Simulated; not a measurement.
## Ge (P6/mmm): band-structure transport figures

Here is the system:

```
Ge
1.0
    1.41056    -2.44312     0.00000
    1.41056     2.44312     0.00000
    0.00000     0.00000     2.66170
Ge
1
Cartesian
  1.41056   0.00000   0.00000
```

Method: PBEsol with spin-orbit coupling, rigid bands (plane waves, PAW). Condition of this run: spin-orbit coupling switched on. How the cell was made: cell and atoms relaxed with PBEsol.

| Quantity | Result |
|---|---|
| density of states at the Fermi level | 0.409 states/(eV·cell), both spins |
| bare Sommerfeld coefficient | 0.96 mJ/(mol of atoms·K²) |
| Drude plasma energy | 12.3 (x), 12.3 (y), 11.7 (z) eV |
| root-mean-square Fermi velocity | 1.6e6 m/s |
| resistivity times τ | 3.2 (x), 3.2 (y), 3.6 (z) ×10⁻²² Ω·m·s |
| resistivity times mean free path | 5.4 (x), 5.4 (y), 5.7 (z) ×10⁻¹⁶ Ω·m² |

A metal at this level (no band gap); rigid bands, thermally averaged at 300 K, both spins. τ is one relaxation time for all states; the product of resistivity and mean free path takes one path for all states instead.

Ge (P6/mmm) is not the form stable at room temperature and pressure; it is a metastable, high-pressure, high- or low-temperature or hypothetical form.
